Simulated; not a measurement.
**Input and output of a self-consistent single point for BeBr2 (Ibam, 6 atoms in the cell) (unnamed code)**

Computed with LDA (PW92), default PAW files made with PBE (plane waves; the unnamed code).

Input:

Unnamed-code input:
```yaml
# BeBr2
crystal:
  lattice:
    - [-2.78450000, 5.20250000, 2.77150000]
    - [2.78450000, -5.20250000, 2.77150000]
    - [2.78450000, 5.20250000, -2.77150000]
  atoms:
    - { symbol: Br, position: [0.11501000, 0.21420000, 0.32921000] }
    - { symbol: Br, position: [0.88499000, 0.78580000, 0.67079000] }
    - { symbol: Br, position: [0.38499000, 0.71420000, 0.09919000] }
    - { symbol: Br, position: [0.61501000, 0.28580000, 0.90081000] }
    - { symbol: Be, position: [0.25000000, 0.25000000, 0.00000000] }
    - { symbol: Be, position: [0.75000000, 0.75000000, 0.00000000] }
basis:
  ecutwfc: 420.0 eV
kpoints:
  mp_grid:
    grid: [7, 7, 7]
hamiltonian:
  xc: lda
  pseudopotentials:
    kind: paw
scf:
  occupations:
    method: cold
    width: 0.272 eV
output:
  forces: true
  eigenvalues: true
  stress: true
```

Output (repeated stretches shortened):

```
WARN dft: RAYON_NUM_THREADS=1 ignored (pool sized by the plan → 1); use --threads N
Pseudopotentials: kind: paw
Pseudopotential: Br, paw, valence charge 7
Pseudopotential: Be, paw, valence charge 2
Crystal: 6 atoms, lattice volume = 160.596 Å³
Basis set: ecut = 420 eV, 3113 PW (Γ)
Bands: 22, of which v1, the nominal top of the filled ones, is band 16 counted from 1 (15 counted from 0)
Symmetry: 8 space group operations
Space group: Ibam (ITA 72), of the structure as read, at distance tolerance 5.4e-5 Å
k-points: 64 of 343
PAW frozen core: Br, regenerated for the run's functional, and the local potential with it
PAW frozen core: Be, regenerated for the run's functional, and the local potential with it
Initial density: superposition of atomic densities (neutral atoms: chi_scale 0, normalization atom), corrected by the library's trained network
Initial wavefunctions: pseudopotential atomic-orbital guess
Eigensolver: davidson
Functional: x = slater, c = lda
SCF iter   1: F=—  HF=-10957.761188 eV  |F-HF|=—  |Δ(HF+E_count)|=         —  Δρ=3.87e-3  dr2=1.46e-2  ethr=1.77e-3  ⟨swp⟩=8.9  Hψ=8989  notcnv=0
all-band conjugate gradients solve this SCF's bands
preconditioner: auto → Resta (q_TF=auto, 2.085 Å⁻¹)
SCF iter   2: F=—  HF=-10957.759955 eV  |F-HF|=—  |Δ(HF+E_count)|=   1.23e-3  S|Δr|=    0.00e0  Δρ=1.97e-3  dr2=3.96e-3  ethr=4.57e-5  ⟨swp⟩=2.2  Hψ=2708  notcnv=0
SCF iter   3: F=—  HF=-10957.759582 eV  |F-HF|=—  |Δ(HF+E_count)|=   3.73e-4  S|Δr|=    0.00e0  Δρ=5.41e-4  dr2=5.98e-4  ethr=1.24e-5  ⟨swp⟩=2.1  Hψ=2050  notcnv=0
SCF iter   4: F=—  HF=-10957.759521 eV  |F-HF|=—  |Δ(HF+E_count)|=   6.05e-5  S|Δr|=    0.00e0  Δρ=1.06e-4  dr2=4.14e-5  ethr=1.87e-6  ⟨swp⟩=2.1  Hψ=2062  notcnv=0
SCF iter   5: F=—  HF=-10957.759573 eV  |F-HF|=—  |Δ(HF+E_count)|=   5.17e-5  S|Δr|=    0.00e0  Δρ=2.04e-5  dr2=8.00e-7  ethr=1.29e-7  ⟨swp⟩=2.2  Hψ=2015  notcnv=0
SCF iter   6: F=-10957.759574 eV  HF=-10957.759574 eV  |F-HF|=3.08e-8  |Δ(HF+E_count)|=   9.23e-7  S|Δr|=    0.00e0  Δρ=5.56e-6  dr2=8.26e-8  ethr=3.13e-10  ⟨swp⟩=11.5  Hψ=8461  notcnv=0
SCF 1 converged in 6 iterations: F = -10957.759574 eV  dr2 = 8.26e-8
SCF converged after 6 iterations
Stability not checked (fill_not_monotonic)
Free energy (F): -10957.759574 eV
Harris-Foulkes:  -10957.759574 eV  (|F-HF|=3.08e-8)
Internal energy: -10957.759574 eV  (E = F + TS)
E sigma→0 (E₀):  -10957.759574 eV
Fermi energy:    3.641067 eV
Step filling:    the computed levels leave a gap of 4.9473 eV = 18.2 smearing widths
--- Per-component energies (eV) ---
  E_band       = -123.994307
  E_kinetic    = 573.551678
  E_local      = -1039.702302  (includes V_loc(G=0)·N_el)
  E_nonlocal   = 297.232611
  E_hartree    = 277.834387
  E_xc         = -1082.557094
  E_vxc        = -459.077311  (∫ρ·V_xc dr)
  E_paw        = -8753.036412  (= ΣΔE_a)
  E_vpaw       = -51.668381  (= ΣTr[D̂ρ^β])
  E_aug_tail   = -0.000002  (compensation charges beyond the density's cutoff)
  E_ewald      = -1231.969059
  E_core_change = 0.886619  (= ΣΔE_core)
  E_smearing   = 0.000000  (= −TS)
  E_closure    = 0.000000  (closes the sum)
  Σ components = -10957.759574   (vs F -10957.759574, Δ=0.00e0)
--- Forces (eV/Å), atoms counted from 1 ---
  atom   1  Br    -0.13436749    -0.12860738    -0.00000000
  atom   2  Br     0.13436749     0.12860738    -0.00000000
  atom   3  Br    -0.13436749     0.12860738    -0.00000000
  atom   4  Br     0.13436749    -0.12860738    -0.00000000
  atom   5  Be    -0.00000000     0.00000000     0.00000000
  atom   6  Be     0.00000000     0.00000000     0.00000000
  max |Σ_I F_I| component: 2.78e-17 eV/Å
--- Stress (GPa, compression-positive) ---
       -1.245244       0.000000       0.000000
        0.000000      -1.303730       0.000000
        0.000000       0.000000      -1.774215
  P = ⅓ Tr σ = -1.4411 GPa (-14.411 kbar)
  The stress holds the Pulay correction. Without it, at fixed plane waves, as pw.x and ABINIT print it: P = -1.4657 GPa
--- Band table (eV; the first three rows and the last of 64) ---
  k-point 0: bands = ["-13.3390", "-12.5457", "-12.3846", "-12.3478", "-3.0610", "-2.6748", "-2.4353", "-1.5807", "-1.2006", "-1.0982", "-0.9211", "-0.7559", "0.4414", "0.5144", "0.7653", "0.7891", "5.9114", "6.1483", "7.6619", "8.0034", "8.6371", "8.7057"]
  k-point 1: bands = ["-13.3113", "-12.5484", "-12.4039", "-12.3616", "-3.0264", "-2.6760", "-2.4776", "-1.5192", "-1.2372", "-1.0656", "-1.0576", "-0.4912", "0.3875", "0.4788", "0.5567", "0.7945", "6.2558", "6.3686", "7.8115", "7.8564", "8.4635", "8.6920"]
  k-point 2: bands = ["-13.2419", "-12.5525", "-12.4614", "-12.3878", "-2.9425", "-2.6723", "-2.5432", "-1.4437", "-1.2449", "-1.1657", "-0.9084", "-0.1870", "-0.0764", "0.2493", "0.5531", "0.8577", "6.8708", "7.0655", "7.5863", "8.0388", "8.2668", "8.7314"]
  k-point 63: bands = ["-13.1578", "-12.5771", "-12.5306", "-12.4122", "-2.9425", "-2.8110", "-2.2647", "-1.0779", "-1.0433", "-0.7799", "-0.6816", "-0.6168", "-0.4394", "0.1050", "0.4222", "0.7559", "6.4127", "7.0224", "7.0257", "7.3314", "8.1803", "8.7686"]
```

The run converged in 6 iterations.

The starting cell comes from a database of published, mostly measured structures (it also holds non-ambient and calculated ones), without a prior relaxation at this level. The unnamed code's pressure includes its estimate of the finite-basis (Pulay) stress.
